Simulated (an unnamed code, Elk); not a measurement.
An Elk input for a self-consistent single point of La3Ga (Pm-3m, 4 atoms in the cell) (DFT, LDA (PW92), all-electron FP-LAPW, Elk's shipped species files, APW+lo basis with extra local orbitals):

```
tasks
  0

xctype
  3

rgkmax
  8.0

gmaxvr
  14.0

nxlo
  2

lorbcnd
  .true.

lmaxi
  2

stype
  3

swidth
  0.00183747

avec
    9.4229246787    0.0000000000    0.0000000000
    0.0000000000    9.4229246787    0.0000000000
    0.0000000000    0.0000000000    9.4229246787

sppath
  './'

atoms
  2   : nspecies
  'La.in'   : spfname
  3   : natoms; atposl, bfcmt below
  0.0000000000  0.5000000000  0.5000000000    0.0 0.0 0.0
  0.5000000000  0.0000000000  0.5000000000    0.0 0.0 0.0
  0.5000000000  0.5000000000  0.0000000000    0.0 0.0 0.0
  'Ga.in'   : spfname
  1   : natoms; atposl, bfcmt below
  0.0000000000  0.0000000000  0.0000000000    0.0 0.0 0.0

ngridk
  7 7 7
```

Q: Give the unnamed-code input for the same structure, mesh, smearing and functional.

A: This is the input that was run; spellings and numerical settings could be chosen otherwise.

Unnamed-code input:
```yaml
# La3Ga
crystal:
  lattice:
    - [4.98639700, 0.00000000, 0.00000000]
    - [0.00000000, 4.98639700, 0.00000000]
    - [0.00000000, 0.00000000, 4.98639700]
  atoms:
    - { symbol: La, position: [0.00000000, 0.50000000, 0.50000000] }
    - { symbol: La, position: [0.50000000, 0.00000000, 0.50000000] }
    - { symbol: La, position: [0.50000000, 0.50000000, 0.00000000] }
    - { symbol: Ga, position: [0.00000000, 0.00000000, 0.00000000] }
basis:
  ecutwfc: 420.0
kpoints:
  mp_grid:
    grid: [7, 7, 7]
hamiltonian:
  xc: lda
  pseudopotentials:
    paw: { folder: ./paw }
    kind: paw
scf:
  occupations:
    method: fermi_dirac
    width: 0.05
output:
  forces: true
  eigenvalues: true
  stress: true
```

Basis settings and potentials, where a program has them, do not carry over. This input uses DFT, LDA (PW92), plane waves, PAW files made with PBE. LDA parametrisations can differ slightly between programs.

The starting cell comes from a database of computed structures (which also holds hypothetical and non-ambient phases and stackings), without a prior relaxation at this level. Its lattice was rescaled by a random factor within 2.5 % of one.
